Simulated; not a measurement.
Cost and result by functional for the adsorption energy of OH on monolayer 1H MoS2, one in a 3x3 cell, started at the site 'hollow S-S-S', in the program (plane waves, PAW). Single points on the PBE structure, on one kind of machine; costs are rough ratios of the slab run's core time (references not counted) to the cheapest single point. r2SCAN's cost holds its higher cutoff (500 against 420 eV). Differences are taken against r2SCAN for comparison alone: no measured value is at hand, so the table doesn't rank accuracy. The points keep PBE's geometry, so the relaxation of the atoms under RPBE and r2SCAN is left out.

Model: 29-atom slab, 2x2x1 mesh, Fermi-Dirac 0.01 eV, dipole correction, 1 atoms held, the rest relaxed; no symmetry held; spin-polarised, ending with about 1.0 μB a cell; orders that need a larger cell were not tried, no spin-orbit, no U, no dispersion correction. At the end it is bonded to S. In PBE it is, or lies within 0.03 eV of, the lowest of the starts that converged. These notes are the PBE run's. RPBE: The program's check for a lower electronic state was not made. r2SCAN: The program's check for a lower electronic state was not made. Adsorption energies are against H2O(g) − ½ H2(g). A negative adsorption energy means that the adsorbate is more stable on the surface than in its reference.

| functional | relative cost | adsorption energy (eV) | less r2SCAN (eV) |
|---|---|---|---|
| RPBE | 1 | 2.59 | 0.06 |
| r2SCAN | 2 | 2.53 | 0.00 |
| PBE (the relaxed run's value) | – | 2.48 | -0.05 |

The values span 0.11 eV, while the single points' costs differ by a factor of roughly 2. Differences are of unrounded values.

The program is an electronic-structure code.
